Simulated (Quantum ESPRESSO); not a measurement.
A working Quantum ESPRESSO input for MgB2H8 (P1, 22 atoms in the cell) (DFT, PBEsol, plane waves, PseudoDojo standard norm-conserving (PBESOL) pseudopotentials):

```fortran
&control
    calculation = 'scf'
    prefix = 'pwscf'
    outdir = './out'
    pseudo_dir = './'
    verbosity = 'high'
    tprnfor = .true.
    tstress = .true.
/
&system
    ibrav = 0
    nat = 22
    ntyp = 3
    ecutwfc = 85
    occupations = 'smearing'
    smearing = 'fd'
    degauss = 0.0036749
/
&electrons
    conv_thr = 1.0d-9
    mixing_beta = 0.3
/
ATOMIC_SPECIES
Mg    24.3050  Mg.upf
B     10.8100  B.upf
H      1.0080  H.upf
CELL_PARAMETERS bohr
  10.622056060     0.000000000     0.000000000
   0.000000000    10.622056060     0.000000000
   0.000000000     0.000000000    11.240979161
ATOMIC_POSITIONS crystal
Mg   -0.003411000   -0.002221000    0.000214000
Mg    0.502036000    0.502672000    0.500087000
B     0.759286000    0.253198000    0.745811000
B     0.244153000    0.252430000    0.248122000
B     0.251532000    0.745098000    0.756872000
B     0.749947000    0.745424000    0.253299000
H     0.712139000    0.463085000    0.789711000
H     0.461075000    0.282657000    0.208916000
H     0.280023000    0.544022000    0.783809000
H     0.539880000    0.721814000    0.210848000
H     0.783323000    0.957495000    0.285285000
H     0.041230000    0.777626000    0.710895000
H     0.223189000    0.040912000    0.294642000
H     0.958249000    0.216824000    0.707659000
H     0.676236000    0.135033000    0.910109000
H     0.136552000    0.325396000    0.092159000
H     0.324730000    0.855281000    0.912192000
H     0.862624000    0.678802000    0.091390000
H     0.824419000    0.643551000    0.411509000
H     0.362855000    0.829500000    0.585429000
H     0.172786000    0.359586000    0.408309000
H     0.637149000    0.171814000    0.592733000
K_POINTS automatic
3 3 3  1 1 1
```

The run converged in 12 iterations: free energy E − TS -3801.2143 eV; top of the valence band (on the code's own zero) -1.54 eV; gap on the k-point mesh 5.99 eV; pressure 0.86 GPa; largest force (vector length) 2.387 eV/Å. Each of these slips is then made, one at a time:

(1)
```diff
-    nat = 22
+    nat = 21
```

(2)
```diff
+    electron_maxstep = 2
```

(3)
```diff
-    calculation = 'scf'
+    calculation = 'sfc'
```

Predict the outcome of each change.


(1) An atom count that does not match the list of atoms. The run converged in 13 iterations without an error; against the sound input the pressure stays near 0.79 GPa while the zz stress (positive for compression) goes from 0.80 to 0.16 GPa, the largest force goes from 2.387 to 2.372 eV/Å and no clean gap remains on the mesh (the last H is dropped, which leaves an odd count of 47 electrons, and a run without spin polarization must then leave a level partly filled; a spin-polarized run was not tried), against 5.99 eV before. The full log also holds: “Warning: card H     0.637149000    0.171814000    0.592733000 ignored”.

(2) An iteration limit that is too low. The run ended unconverged after 2 iterations.

(3) A value that the program does not know. The program stopped before any SCF iteration.
```
Error in routine  control_checkin (1):
calculation "sfc" not allowed
```

The starting cell comes from a database of computed structures (which also holds hypothetical and non-ambient phases and stackings), without a prior relaxation at this level. Its atoms were displaced at random from the sites of space group no. 118. In the base run, forces exceed 1 eV/Å. The shifted mesh does not hold Γ, so a gap read on it misses any band edge there.

Left out of this page: 4 runs of the series outside the window shown, repeating another row's setting, or not comparable.
